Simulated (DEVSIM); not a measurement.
Simulated with DEVSIM: 1D drift-diffusion, Boltzmann statistics, complete ionisation; no tunnelling, impact ionisation, image-force lowering or self-heating.

Structure: abrupt In0.49Ga0.51P p-n junction, at 250 K.

```csv
layer (left to right),material,thickness (μm),Nd (cm⁻³),Na (cm⁻³),τn (s),τp (s)
1,In0.49Ga0.51P,0.220,-,1.1e15,3.9e-8,3.9e-8
2,In0.49Ga0.51P,0.360,3.6e14,-,3.9e-8,3.9e-8
```

Left contact: ohmic. Right contact: ohmic. Voltage is applied to the left contact. Recombination: SRH at mid-gap, radiative. Mobility is μmin + (μ − μmin)/(1 + (N/Nref)^α).

Constants are typed, rounded textbook-type inputs, not results; the design itself was drawn at random and stands for no fabricated device. Values at 300 K; Nc and Nv go as T^1.5, mobilities as T to minus their exponent, the gap by Varshni's rule with the affinity fixed. The table also holds parameters that only a changed run uses.

| parameter | In0.49Ga0.51P |
|---|---|
| gap (eV) | 1.89 |
| affinity (eV) | 4 |
| permittivity | 11.8 |
| Nc (cm⁻³) | 9e17 |
| Nv (cm⁻³) | 1.3e19 |
| μn (cm²/Vs) | 1500 |
| μp (cm²/Vs) | 80 |
| μn,min | 400 |
| μp,min | 15 |
| Nref,n | 2e16 |
| Nref,p | 1.5e17 |
| αn | 0.7 |
| αp | 0.8 |
| T exponent of μn | 1.66 |
| T exponent of μp | 2 |
| B (cm³/s) | 1e-10 |
| Cn (cm⁶/s) | 3e-30 |
| Cp (cm⁶/s) | 3e-30 |
| Varshni α (eV/K) | 0.0005 |
| Varshni β (K) | 250 |

One input was changed, with this effect: largest field in the device at zero bias little changed (27000 V/cm); potential step across the device at zero bias 1.551 → 1.525 V; dark forward voltage at 1 A/cm² 1.435 → 1.405 V; dark forward voltage at 100 A/cm² 1.579 → 1.562 V.

Problem. Which change was it?
A. minority lifetime in layer 1 3.9e-08 → 3.9e-09 s
B. minority lifetime in layer 2 3.9e-08 → 3.9e-07 s
C. thickness of layer 1 0.22 → 1.1 μm
D. doping Na of layer 1 1.1e+15 → 3.3e+14 cm^-3
E. doping Nd of layer 2 3.6e+14 → 1.1e+16 cm^-3
F. constant mobility in place of the doping-dependent one
G. Auger recombination switched on

Solution. D, doping Na of layer 1 1.1e+15 → 3.3e+14 cm^-3
